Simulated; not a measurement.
Si (R-3m), r2SCAN with spin-orbit coupling, rigid bands: Condition of this run: biaxial stress in (111) of -3.6 GPa (compression positive) (the target of the relaxation). band gap 0.63 eV, N_c = 4.00e19 cm⁻³ and N_v = 5.53e18 cm⁻³ at 300 K, direction-averaged conductivity masses of 0.299 mₑ (electrons) and 0.275 mₑ (holes). Take k_BT = 0.02585 eV.

**Question.** Find the intrinsic carrier density and the intrinsic Fermi level.

**Answer.** n_i = √(N_c N_v) exp(−E_g/2k_BT) = 1.49e19 × exp(−12.18) = 7.6e13 cm⁻³. The level lies (k_BT/2) ln(N_v/N_c) = -26 meV from mid-gap (positive towards the conduction band). Each 0.1 eV added to the gap lowers n_i by a factor of 6.9.

**Question.** What built-in voltage has an abrupt junction with N_A = 1e17 and N_D = 1e18 cm⁻³, all dopants ionised?

**Answer.** V_bi = E_g/e − (k_BT/e) ln(N_c N_v/(N_A N_D)) = 0.63 − 0.02585 × 7.70 = 0.43 V. It follows the computed gap one for one.

**Question.** What thermal injection velocity √(2k_BT/πm) do the direction-averaged masses give?

**Answer.** 9.84e6 cm/s for electrons and 1.03e7 cm/s for holes, a ratio of √(m_h/m_e) = 0.959, for dilute carriers. The stress makes the masses strongly anisotropic, so a real channel needs the mass along its own direction: in the stressed (111) plane holes are heavier than electrons, and the order of the velocities turns round.

Rigid, parabolic bands with the computed gap; masses take one relaxation time for all states. Geometry: cell and atoms relaxed with PBEsol.
